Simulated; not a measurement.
We consider spinel CdAl₂O₄, described by revPBE (plane waves, PAW).

From the output:

```
WARN output.stress: scf.convergence.dr2_threshold = 1.6e-8 eV (the default of a walk held to its f_tol) is looser than the 1.4e-9 eV advised for a printed …
Relaxation: its limit of steps is 80 (relax.max_steps)
Crystal: 14 atoms, lattice volume = 148.370 Å³
Basis set: ecut = 520 eV, 4015 PW (Γ), exchange–correlation on 90×90×90 points (8 copies of the dense FFT grid, shifted against one another)
Bands: 64, of which v1, the nominal top of the filled ones, is band 50 counted from 1 (49 counted from 0)
Symmetry: 48 space group operations
Space group: Fd-3m (ITA 227), of the structure as read, at distance tolerance 5.3e-5 Å
k-points: 29 of 512
Functional: x = revpbe(κ = 1.245, μ = 0.2195149727645171), c = pbe(β = 0.06672455060314922)
SCF iter   1: F=—  HF=-23242.197408 eV  |F-HF|=—  |Δ(HF+E_count)|=         —  Δρ=3.85e-3  dr2=2.06e-2
SCF iter   2: F=—  HF=-23242.192953 eV  |F-HF|=—  |Δ(HF+E_count)|=   4.46e-3  Δρ=1.50e-3  dr2=1.92e-3
  ...
SCF 1 converged in 6 iterations: F = -23242.193167 eV  dr2 = 1.24e-7
Crystal: 14 atoms, lattice volume = 148.370 Å³
Initial density: handed on by an earlier stage of this run
  ...
SCF iter   3: F=-23242.194846 eV  HF=-23242.194846 eV  |F-HF|=7.32e-9  |Δ(HF+E_count)|=   8.44e-8  Δρ=3.91e-6  dr2=1.56e-8
SCF 3 converged in 3 iterations: F = -23242.194846 eV  dr2 = 1.56e-8
relax step   3: F+E_penalty+E_count = -23242.19484594 eV  Δ(F+E_penalty+E_count) = -4.415e-5 eV  max|allowed force component| = 1.513e-5 eV/Å  Δτ_max = 0.0006 Å  (3 SCF iters, accepted)
SCF converged after 3 iterations
Free energy (F): -23242.194846 eV
Internal energy: -23242.194846 eV  (E = F + TS)
E sigma→0 (E₀):  -23242.194846 eV
Fermi energy:    10.129516 eV
--- Forces (eV/Å), atoms counted from 1 ---
  atom   1  Al     0.00000000    -0.00000000     0.00000000
  atom   2  Al     0.00000000    -0.00000000    -0.00000000
  atom   3  Al     0.00000000     0.00000000    -0.00000000
  atom   4  Al     0.00000000    -0.00000000    -0.00000000
  atom   5  Cd     0.00000000    -0.00000000    -0.00000000
  atom   6  Cd     0.00000000    -0.00000000     0.00000000
  atom   7  O      0.00001513    -0.00001513     0.00001513
  atom   8  O      0.00001513    -0.00001513    -0.00001513
  atom   9  O      0.00001513     0.00001513    -0.00001513
  atom  10  O     -0.00001513     0.00001513    -0.00001513
  atom  11  O     -0.00001513    -0.00001513    -0.00001513
  atom  12  O      0.00001513     0.00001513     0.00001513
  atom  13  O     -0.00001513     0.00001513     0.00001513
  atom  14  O     -0.00001513    -0.00001513     0.00001513
--- Stress (GPa, compression-positive) ---
        7.323883       0.000000      -0.000000
        0.000000       7.323883      -0.000000
       -0.000000       0.000000       7.323883
  P = ⅓ Tr σ = 7.3239 GPa (73.239 kbar)
```

Q: Write an input file that could have produced this run (the log leaves some choices open).

A: One answer among several that fit: 
Input:
```yaml
crystal:
  lattice:
    - [0.0, 4.2018365112, 4.2018365112]
    - [4.2018365112, 0.0, 4.2018365112]
    - [4.2018365112, 4.2018365112, 0.0]
  atoms:
    - { symbol: Al, position: [0.625, 0.125, 0.625] }
    - { symbol: Al, position: [0.125, 0.625, 0.625] }
    - { symbol: Al, position: [0.625, 0.625, 0.125] }
    - { symbol: Al, position: [0.625, 0.625, 0.625] }
    - { symbol: Cd, position: [0.0, 0.0, 0.0] }
    - { symbol: Cd, position: [0.25, 0.25, 0.25] }
    - { symbol: O, position: [0.3952156106, 0.8143531681, 0.3952156106] }
    - { symbol: O, position: [0.4356468319, 0.8547843894, 0.8547843894] }
    - { symbol: O, position: [0.3952156106, 0.3952156106, 0.8143531681] }
    - { symbol: O, position: [0.8547843894, 0.4356468319, 0.8547843894] }
    - { symbol: O, position: [0.3952156106, 0.3952156106, 0.3952156106] }
    - { symbol: O, position: [0.8547843894, 0.8547843894, 0.8547843894] }
    - { symbol: O, position: [0.8143531681, 0.3952156106, 0.3952156106] }
    - { symbol: O, position: [0.8547843894, 0.8547843894, 0.4356468319] }
basis:
  ecutwfc: 520
  ecutrho_ratio: 4
  xc_grid: 2
kpoints:
  mp_grid: { grid: [8, 8, 8] }
hamiltonian:
  xc: revpbe
  dispersion: none
  pseudopotentials: { kind: paw }
scf:
  occupations: { method: fermi_dirac, width: 0.01 }
output:
  forces: true
  stress: true
  eigenvalues: true
relax:
  f_tol: 0.004
  escape_saddle: false
  max_steps: 80
```

The cell is one volume of an energy–volume scan, off the minimum.

The PAW data were made under PBE.

Computing time: roughly 30 core-seconds.
